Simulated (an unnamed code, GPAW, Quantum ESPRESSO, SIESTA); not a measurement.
TiClO (Pmmn, 6 atoms in the cell) computed with different codes at matched settings

Self-consistent single point, at a second geometry (lattice scaled by 0.98). First geometry:

```
CELL_PARAMETERS angstrom
      3.26893     0.00000     0.00000
      0.00000     3.97448     0.00000
      0.00000     0.00000     8.20957
ATOMIC_POSITIONS crystal
  Ti 0.50000 0.00000 0.10287
  Ti 0.00000 0.50000 0.89713
  Cl 0.50000 0.50000 0.68107
  Cl 0.00000 0.00000 0.31893
  O  0.00000 0.00000 0.93775
  O  0.50000 0.50000 0.06225
```
Moments meant for the start (each program seeds them in its own way; μB, in the order of the atoms Ti Ti Cl Cl O O): 1.0 1.0 0.0 0.0 0.0 0.0.

Shared settings, as the unnamed code writes them: kpoints.mp_grid.grid = 5 5 2; scf.occupations.method = fermi_dirac; scf.occupations.width = 0.136 eV. Potentials and cutoffs stand in the table.

| code | model | ΔF from the first geometry (meV/atom) | pressure (GPa) | largest force (eV/Å) | size of the net moment (μB/atom) | cutoff |
|---|---|---|---|---|---|---|
| SIESTA | GGA PBEsol, numerical atomic orbitals DZP, PseudoDojo PBEsol standard norm-conserving potentials (rewritten from UPF to PSML) | -21.7 | -0.04 | 0.545 | 0.13 | grid 350 Ry |
| Quantum ESPRESSO | PBEsol, PseudoDojo standard norm-conserving (PBESOL) pseudopotentials | -11.5 | 1.40 | 0.557 | 0.13 | 85 Ry |
| GPAW | PBEsol, GPAW PAW datasets PBEsol (made by gpaw-setup) | -7.5 | – | 0.576 | 0.00 | 900 eV |
| unnamed code | PBEsol, PAW files made with PBE | -11.8 | 1.30 | 0.598 | 0.00 | 420 eV |

Size of the force on each atom (eV/Å): Sizes of forces hide their directions.

```
code                Ti1    Ti2    Cl3    Cl4     O5     O6
----------------  -----  -----  -----  -----  -----  -----
SIESTA            0.545  0.545  0.417  0.417  0.395  0.395
Quantum ESPRESSO  0.557  0.557  0.271  0.271  0.487  0.487
GPAW              0.542  0.542  0.323  0.323  0.576  0.576
unnamed           0.598  0.598  0.275  0.275  0.538  0.538
```

A dash marks a value that a program does not give, or that is left out as unsure.

On the unnamed code's run: the starting moments vanished: the run ended non-magnetic. The program warned that a starting moment was not kept.

The spread over the programs that give each value: ΔF from the first geometry within 14.2 meV/atom; pressure within 1.44 GPa; largest force within 0.053 eV/Å; size of the net moment within 0.13 μB/atom. The programs ended in different magnetic states: SIESTA and Quantum ESPRESSO kept a net moment, GPAW and the unnamed code have none. So these spreads mix differences between the states with those between the programs. TiClO is really a Mott insulator with a local moment on each Ti, which plain PBEsol describes poorly.

SIESTA uses small atom-centred bases, whose incompleteness enters pressures, forces and empty levels differently from a plane-wave cutoff. The unnamed code's pressure is given at a fixed set of plane waves, as the other plane-wave codes print theirs; with its correction for the finite basis it is 1.46 GPa. The pressure of GPAW is left out: its cutoff lies under the one at which its stress was checked. In the pressure, SIESTA (by 1.39) lies more than 1 GPa from the median of the plane-wave programs. In the force vectors, SIESTA (by 0.143) lies more than 0.08 eV/Å from the median of the plane-wave programs.

The shared mesh is coarse (it stands for a supercell whose shortest vector is 16 Å), so the values are not converged in it.

The starting cell comes from a database of computed structures (which also holds hypothetical and non-ambient phases and stackings), without a prior relaxation at this level. For this run, on top of that: lattice scaled by 0.98.

Keys are those of the unnamed code.
